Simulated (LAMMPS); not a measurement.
Atomistic model of a slab of Ta (bcc) cut on the (-110) plane, one half shifted rigidly along [111] and [11-2] of the cubic cell, atoms relaxed along the normal alone.

All values are model results, not measurements: machine-learned potential (static), pair style snap, file Ta06A.snap; code LAMMPS.

Give the fault-energy surface over one period.

Fault energy γ (mJ/m²); x and y are the two shifts in Å. Rows are evenly spaced in y, except that the row at half the y period, between the two middle lines, is left out.
```
|0013456543100|
|1134566653211|
|3456777765333|
|5678998776555|
|7789998776667|
|7789987655567|
|6777765433356|
|5666543111235|
|4565431000134|
|5666532111345|
|7777653334567|
|9987765556789|
|9876555677899|
|7654333567777|
|5431112356665|
|4310001345654|
|5321113456665|
|6533345677776|
|7655567899877|
|7666778999877|
|5556778998765|
|3335677776543|
|1123566654311|
|0013456543100|
```
Scale: ten equal steps from 0 (start of '0') to 1796 (end of '9'), in the order '0123456789'; x runs from 0.000 to 2.87, y from 0.000 (bottom) to 8.12 (top).
